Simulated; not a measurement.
# AlN (wurtzite type) under epitaxial strain on (0001)

In-plane vectors held, the normal and the atoms relaxed at PBE; strains carry about 0.1 % of mesh error. Materials are held in the type named, stable or not.

Levels used, each named beside its values: PBE (plane waves to 420 eV, PAW); r2SCAN (plane waves to 500 eV, PAW); PBE with spin-orbit coupling (plane waves to 420 eV, PAW); HSE06 (plane waves to 420 eV, PAW); HSE06 with spin-orbit coupling (plane waves to 420 eV, PAW). Geometries and values that name no level are of the first. Values not marked SOC have no spin–orbit coupling; PBE gaps are too small against experiment. HSE06 ran on meshes of its own (9×9×4, 6×6×3, 6×6×4); its edges and gaps are taken over the mesh and over extra points off it, mostly where PBE has its edges.

```tsv
in-plane lattice of	strain a1 (%)	strain a2 (%)	strain along the normal (%)	PBE gap (eV)	HSE06 gap (eV)	HSE06+SOC gap (eV)
AlN -3 %	-3.00	-3.00	[?]	4.41	5.81	5.81
SiC	-1.22	-1.22	+0.65	4.28	5.64	5.64
GaN -2 %	+0.75	+0.75	-0.43	3.88	5.22	5.22
GaN -1 %	+1.78	+1.78	[?]	[?]	5.01	5.01
GaN	+2.81	+2.81	-1.69	3.48	4.79	4.79
GaN +1 %	+3.84	+3.84	-2.39	3.29	4.59	4.58
GaN +2 %	+4.87	+4.87	-3.18	3.10	4.39	4.39
GaN +3 %	+5.89	+5.89	-4.11	2.93	4.20	4.20
```

### Question
Complete the blanks.

### Answer

- AlN -3 %, strain along the normal (%): +1.56
- GaN -1 %, PBE gap (eV): 3.68
- GaN -1 %, strain along the normal (%): -1.03
